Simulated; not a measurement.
Phonon-limited electron mobility of C (Fd-3m) in cm²/(V·s), PBEsol, finite-displacement electron-phonon coupling, linearised Boltzmann equation. Condition of this run: hydrostatic pressure 10 GPa (the target of the relaxation). Geometry: relaxed with this functional, without spin-orbit coupling.

| Condition | μ |
|---|---|
| 200 K | 3400 |
| 250 K | 2300 |
| 300 K | 1670 |
| 350 K | … |
| 400 K | 900 |
| 500 K | … |
| 600 K | 331 |

Some entries are withheld; supply them.


- 350 K, μ: 1210
- 500 K, μ: 525

What exponent p of μ ∝ T^−p fits 200 to 400 K (along x)?

p ≈ 1.9; acoustic deformation-potential scattering alone gives 1.5.

Scattering by harmonic phonons alone: no impurities, screening or carrier-carrier scattering, bands fixed at 0 K. From a coarser fine mesh the values given move by up to 6 %. The mesh was bound by memory.
